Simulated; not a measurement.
Starting geometry of a relaxation of a model of amorphous Ta18O40, as a machine-learned potential (CHGNet) left it. It is a model cell: composition and starting density were chosen by hand, and all elements were melted together. Formal charges leave 10 electrons over.

```yaml
crystal:
  lattice:
    - [9.35700, 0.00000, 0.00000]
    - [0.00000, 9.35700, 0.00000]
    - [0.00000, 0.00000, 9.35700]
  atoms:
    - { symbol: Ta, position: [0.33343, 0.62840, 0.12698] }
    - { symbol: Ta, position: [0.38600, 0.13532, 0.75242] }
    - { symbol: Ta, position: [0.99066, 0.11696, 0.65715] }
    - { symbol: Ta, position: [0.73563, 0.60869, 0.55013] }
    - { symbol: Ta, position: [0.21035, 0.39394, 0.62129] }
    - { symbol: Ta, position: [0.56055, 0.47448, 0.81085] }
    - { symbol: Ta, position: [0.62545, 0.02879, 0.48025] }
    - { symbol: Ta, position: [0.05068, 0.74652, 0.72873] }
    - { symbol: Ta, position: [0.10522, 0.64478, 0.38052] }
    - { symbol: Ta, position: [0.47080, 0.79934, 0.86551] }
    - { symbol: Ta, position: [0.96503, 0.78148, 0.11143] }
    - { symbol: Ta, position: [0.80069, 0.33713, 0.47138] }
    - { symbol: Ta, position: [0.69357, 0.69197, 0.28144] }
    - { symbol: Ta, position: [0.21293, 0.23933, 0.08518] }
    - { symbol: Ta, position: [0.78571, 0.03481, 0.98773] }
    - { symbol: Ta, position: [0.53054, 0.39767, 0.47873] }
    - { symbol: Ta, position: [0.23323, 0.95004, 0.37487] }
    - { symbol: Ta, position: [0.84525, 0.39194, 0.09105] }
    - { symbol: O, position: [0.62224, 0.21552, 0.38628] }
    - { symbol: O, position: [0.39989, 0.48476, 0.65110] }
    - { symbol: O, position: [0.33071, 0.80874, 0.02442] }
    - { symbol: O, position: [0.61631, 0.92207, 0.93020] }
    - { symbol: O, position: [0.15939, 0.77486, 0.53672] }
    - { symbol: O, position: [0.69553, 0.84081, 0.44401] }
    - { symbol: O, position: [0.58995, 0.68278, 0.73646] }
    - { symbol: O, position: [0.41760, 0.58766, 0.92125] }
    - { symbol: O, position: [0.06476, 0.94806, 0.75266] }
    - { symbol: O, position: [0.02681, 0.31278, 0.02720] }
    - { symbol: O, position: [0.86528, 0.73061, 0.67894] }
    - { symbol: O, position: [0.83793, 0.60417, 0.13654] }
    - { symbol: O, position: [0.29922, 0.73794, 0.31054] }
    - { symbol: O, position: [0.83334, 0.09904, 0.52222] }
    - { symbol: O, position: [0.53148, 0.63357, 0.17106] }
    - { symbol: O, position: [0.13037, 0.05847, 0.50513] }
    - { symbol: O, position: [0.49172, 0.28167, 0.84649] }
    - { symbol: O, position: [0.97610, 0.98148, 0.03710] }
    - { symbol: O, position: [0.54859, 0.60428, 0.43519] }
    - { symbol: O, position: [0.11280, 0.61202, 0.16767] }
    - { symbol: O, position: [0.02937, 0.71759, 0.92944] }
    - { symbol: O, position: [0.36189, 0.92088, 0.74861] }
    - { symbol: O, position: [0.42993, 0.98068, 0.41548] }
    - { symbol: O, position: [0.30611, 0.12244, 0.95679] }
    - { symbol: O, position: [0.13346, 0.54801, 0.72498] }
    - { symbol: O, position: [0.72118, 0.45546, 0.93483] }
    - { symbol: O, position: [0.05869, 0.85559, 0.28311] }
    - { symbol: O, position: [0.37204, 0.23918, 0.56602] }
    - { symbol: O, position: [0.90073, 0.65399, 0.40070] }
    - { symbol: O, position: [0.68286, 0.39163, 0.65474] }
    - { symbol: O, position: [0.84621, 0.11814, 0.81507] }
    - { symbol: O, position: [0.88590, 0.35669, 0.28636] }
    - { symbol: O, position: [0.31151, 0.40927, 0.12105] }
    - { symbol: O, position: [0.74432, 0.20293, 0.08593] }
    - { symbol: O, position: [0.17907, 0.22061, 0.74532] }
    - { symbol: O, position: [0.21967, 0.10639, 0.23619] }
    - { symbol: O, position: [0.99125, 0.31985, 0.59545] }
    - { symbol: O, position: [0.57188, 0.06737, 0.66648] }
    - { symbol: O, position: [0.77242, 0.86138, 0.15485] }
    - { symbol: O, position: [0.18004, 0.45970, 0.42772] }
```

All values below come from PBE, scalar-relativistic without spin-orbit coupling (plane waves to 420 eV, PAW). Sampling: the zone centre alone; Fermi-Dirac width 0.02 eV; no spin polarisation. The cell is held.

Cut-offs for bonds: Ta-Ta 3.12 Å, Ta-O 2.46 Å, O-O 1.58 Å. Two cations that share two anions don't count as bonded, nor two that share one unless they lie closer than Ta-Ta 3.04 Å.

**Question.** What does the relaxation do?

**Answer.** The energy falls by 42 meV/atom in 31 steps, and the largest force component goes from 1.46 to 0.008 eV/Å. The run converged. Stress components of up to 3.1 GPa stay. Mean coordination at one set of cut-offs (metal atoms count anions alone where O, N, F or Cl are present): Ta 5.50 to 5.44, O 2.48 to 2.45. A later run seeded with moments lost them.

**Question.** How do the atoms move (Å, apart from the cell's own change and a common shift)?

**Answer.** 
```json
[
 {"atom": "O47", "dx": "0.29", "dy": "-1.00", "dz": "0.68"},
 {"atom": "O24", "dx": "-0.03", "dy": "0.37", "dz": "-0.46"},
 {"atom": "Ta16", "dx": "-0.10", "dy": "0.33", "dz": "0.28"},
 {"atom": "O37", "dx": "0.02", "dy": "0.35", "dz": "0.24"},
 {"atom": "O19", "dx": "0.00", "dy": "0.38", "dz": "0.14"},
 {"atom": "O57", "dx": "-0.10", "dy": "-0.24", "dz": "-0.26"},
 {"atom": "O33", "dx": "-0.05", "dy": "-0.24", "dz": "0.24"},
 {"atom": "O30", "dx": "-0.15", "dy": "-0.25", "dz": "0.16"},
 {"atom": "O29", "dx": "0.01", "dy": "0.27", "dz": "-0.16"},
 {"atom": "O48", "dx": "0.26", "dy": "-0.04", "dz": "-0.17"},
 {"atom": "O20", "dx": "-0.18", "dy": "0.21", "dz": "0.12"},
 {"atom": "O50", "dx": "0.03", "dy": "-0.27", "dz": "-0.13"},
 {"atom": "Ta12", "dx": "0.28", "dy": "0.04", "dz": "-0.08"},
 {"atom": "Ta7", "dx": "-0.07", "dy": "0.26", "dz": "-0.12"},
 {"atom": "Ta6", "dx": "0.05", "dy": "0.05", "dz": "-0.25"},
 {"atom": "O44", "dx": "0.14", "dy": "-0.11", "dz": "-0.17"},
 {"atom": "O22", "dx": "-0.13", "dy": "0.19", "dz": "0.04"},
 {"atom": "Ta4", "dx": "0.03", "dy": "0.04", "dz": "0.22"},
 {"atom": "O41", "dx": "-0.01", "dy": "0.19", "dz": "-0.11"},
 {"atom": "O58", "dx": "0.20", "dy": "0.06", "dz": "-0.07"},
 {"atom": "O39", "dx": "-0.21", "dy": "-0.04", "dz": "-0.03"},
 {"atom": "O25", "dx": "0.10", "dy": "0.11", "dz": "0.13"},
 {"atom": "O49", "dx": "0.02", "dy": "-0.19", "dz": "-0.04"},
 {"atom": "O46", "dx": "0.02", "dy": "0.18", "dz": "0.06"},
 {"atom": "Ta18", "dx": "0.02", "dy": "-0.07", "dz": "-0.18"},
 {"atom": "O32", "dx": "-0.01", "dy": "0.18", "dz": "-0.04"},
 {"atom": "O43", "dx": "-0.18", "dy": "-0.01", "dz": "-0.01"},
 {"atom": "Ta9", "dx": "-0.15", "dy": "0.04", "dz": "-0.06"},
 {"atom": "Ta13", "dx": "-0.07", "dy": "0.00", "dz": "0.14"},
 {"atom": "Ta11", "dx": "-0.07", "dy": "-0.13", "dz": "0.07"},
 {"atom": "O34", "dx": "-0.08", "dy": "-0.12", "dz": "-0.01"},
 {"atom": "O27", "dx": "0.12", "dy": "0.00", "dz": "0.07"},
 {"atom": "Ta5", "dx": "-0.06", "dy": "0.09", "dz": "-0.08"},
 {"atom": "O21", "dx": "0.06", "dy": "-0.02", "dz": "0.11"},
 {"atom": "O28", "dx": "0.04", "dy": "0.02", "dz": "-0.12"},
 {"atom": "O36", "dx": "-0.05", "dy": "-0.07", "dz": "0.09"},
 {"atom": "O53", "dx": "0.00", "dy": "-0.04", "dz": "-0.10"},
 {"atom": "Ta3", "dx": "0.08", "dy": "-0.08", "dz": "0.01"},
 {"atom": "O51", "dx": "0.01", "dy": "-0.11", "dz": "0.01"},
 {"atom": "O26", "dx": "0.07", "dy": "0.03", "dz": "0.07"},
 {"atom": "Ta1", "dx": "0.04", "dy": "-0.09", "dz": "-0.01"},
 {"atom": "O56", "dx": "-0.04", "dy": "-0.02", "dz": "-0.09"},
 {"atom": "O55", "dx": "0.06", "dy": "-0.05", "dz": "-0.05"},
 {"atom": "O23", "dx": "-0.08", "dy": "-0.05", "dz": "-0.01"},
 {"atom": "Ta17", "dx": "0.00", "dy": "-0.09", "dz": "-0.02"},
 {"atom": "Ta10", "dx": "-0.01", "dy": "0.05", "dz": "0.08"},
 {"atom": "O35", "dx": "-0.01", "dy": "0.02", "dz": "-0.08"},
 {"atom": "O52", "dx": "-0.02", "dy": "-0.03", "dz": "-0.07"},
 {"atom": "Ta14", "dx": "-0.04", "dy": "-0.06", "dz": "0.01"},
 {"atom": "O54", "dx": "-0.07", "dy": "-0.03", "dz": "0.02"},
 {"atom": "O38", "dx": "0.05", "dy": "-0.04", "dz": "-0.03"},
 {"atom": "Ta15", "dx": "0.01", "dy": "-0.07", "dz": "0.01"},
 {"atom": "O40", "dx": "0.00", "dy": "-0.02", "dz": "0.04"},
 {"atom": "Ta2", "dx": "0.00", "dy": "0.05", "dz": "0.00"},
 {"atom": "O42", "dx": "-0.02", "dy": "0.03", "dz": "-0.03"},
 {"atom": "O45", "dx": "0.00", "dy": "0.00", "dz": "-0.03"},
 {"atom": "Ta8", "dx": "0.00", "dy": "0.02", "dz": "0.01"},
 {"atom": "O31", "dx": "-0.01", "dy": "0.02", "dz": "0.00"}
]
```
